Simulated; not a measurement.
**What tensor shear ε_yz = +0.79 % does to TiB2**

Take TiB2 (space group P6/mmm, No. 191; a = 3.032 Å, c = 3.224 Å) as the base. Axes: x lies along a and z along c of the hexagonal cell.

Perturbation: tensor shear ε_yz = +0.79 % (engineering shear γ = 0.0158), atoms relaxed at fixed cell.

All numbers come from PBE, no SOC. k-mesh 18×18×14 (Γ-centred); smearing 0.05 eV (Fermi–Dirac).

```json
[
 {"quantity": "space group", "base": "P6/mmm (No. 191)", "changed": "C2/m (No. 12)", "shift": "–"},
 {"quantity": "shortest interatomic distance", "base": "1.751 Å", "changed": "1.751 Å", "shift": "0.000 Å"},
 {"quantity": "energy relative to the base (free energy F)", "base": "0 meV/atom", "changed": "+1.7 meV/atom", "shift": "+1.7 meV/atom"},
 {"quantity": "pressure (mean of the normal stresses, compression positive)", "base": "0.0 GPa", "changed": "0.1 GPa", "shift": "+0.1 GPa"},
 {"quantity": "band gap", "base": "zero", "changed": "zero", "shift": "–"},
 {"quantity": "stress (xx, yy, zz, yz, xz, xy; compression positive) (rough)", "base": "–", "changed": "(0.0, 0.1, 0.1, -4.1, 0.0, 0.0) GPa", "shift": "–"}
]
```

Final structure:

```
CELL_PARAMETERS angstrom
      3.03199     0.00000     0.00000
     -1.51599     2.62578     0.02074
      0.00000     0.02547     3.22437
ATOMIC_POSITIONS crystal
  Ti 0.00000 0.00000 0.00000
  B  0.33333 0.66667 0.50000
  B  0.66667 0.33333 0.50000
```

Without a gap, meshes like the base's 18×18×14 leave anisotropic stresses uncertain by several tenths of a GPa, and small strain energies with them. The cells carry an imposed strain or load. Whether these cells are dynamically stable was not tested. All final runs are without spin polarisation.
